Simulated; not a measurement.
```
Ir28B9N9
1.0
    7.52646     0.00000     0.00000
   -3.76323     6.51810     0.00000
    0.00000     0.00000    27.75100
B N Ir
9 9 28
Direct
  0.11079   0.22184   0.32319
  0.11081   0.55567   0.32441
  0.11105   0.88921   0.32319
  0.44435   0.22205   0.32307
  0.44433   0.55514   0.32441
  0.44486   0.88919   0.32441
  0.77795   0.22230   0.32307
  0.77770   0.55565   0.32307
  0.77816   0.88895   0.32319
  0.22214   0.11119   0.32218
  0.22177   0.44431   0.32436
  0.22255   0.77823   0.32436
  0.55579   0.11109   0.32276
  0.55530   0.44421   0.32276
  0.55569   0.77745   0.32436
  0.88881   0.11095   0.32218
  0.88891   0.44470   0.32276
  0.88905   0.77786   0.32218
  0.00000   0.00000   0.44152
  0.14401   0.42806   0.44116
  0.28405   0.85599   0.44116
  0.42918   0.28564   0.44145
  0.57194   0.71595   0.44116
  0.71436   0.14354   0.44145
  0.85646   0.57082   0.44145
  0.80904   0.76149   0.51781
  0.95245   0.19096   0.51781
  0.09543   0.61846   0.51789
  0.23851   0.04755   0.51781
  0.38154   0.47697   0.51789
  0.52303   0.90457   0.51789
  0.66667   0.33333   0.51801
  0.76190   0.95238   0.59505
  0.90476   0.38095   0.59514
  0.04762   0.80952   0.59505
  0.19048   0.23810   0.59505
  0.33333   0.66667   0.59515
  0.47619   0.09524   0.59514
  0.61905   0.52381   0.59514
  0.00000   0.00000   0.67158
  0.14286   0.42857   0.67165
  0.28571   0.85714   0.67165
  0.42857   0.28571   0.67166
  0.57143   0.71429   0.67165
  0.71429   0.14286   0.67166
  0.85714   0.57143   0.67166
```

These are PBE+D3(BJ) (plane waves to 420 eV, PAW) values and carry that method's errors. Scalar-relativistic, without spin–orbit coupling. Its k-point mesh 5×5×1, Fermi–Dirac width 0.05 eV. A dipole correction is on.

Question: Name the layers and their stacking, and give its binding and band alignment.

Answer: Ir-slab (√7×√7) on hBN (3×3), started at antiparallel, no shift (with B/N of the lower layer towards Ir of the upper; layers strained to one cell); the local minimum reached from a spacing of 3.1 Å, and another start can end elsewhere.
```
Property                                                                                                                                                     Value
--------------------------------------------------------------------------------------------------------------  --------------------------------------------------
step of the vacuum level across the stack (top less bottom)                                                                                               +0.93 eV
in-plane strain of Ir-slab against the same thin slab relaxed alone                                                                                         +6.0 %
interaction energy of the frozen layers                                                                                                               -32.1 meV/Å²
end of the close start of the same cell                                                                         spacing 3.23 Å, energy 0.0 meV/Å² against this one
interaction energy without the D3 term at this geometry                                                                                                +4.3 meV/Å²
work functions of the lower and upper faces                                                                                                       4.52 and 5.45 eV
electron and hole barriers of hBN, by shifting the isolated sheet's edges rigidly with the potential inside it                                    3.27 and 1.41 eV
work function of the free Ir-slab face                                                                                                                     5.45 eV
electron barrier by the Schottky–Mott rule, from the layers frozen as in the stack                                                                         4.36 eV
```
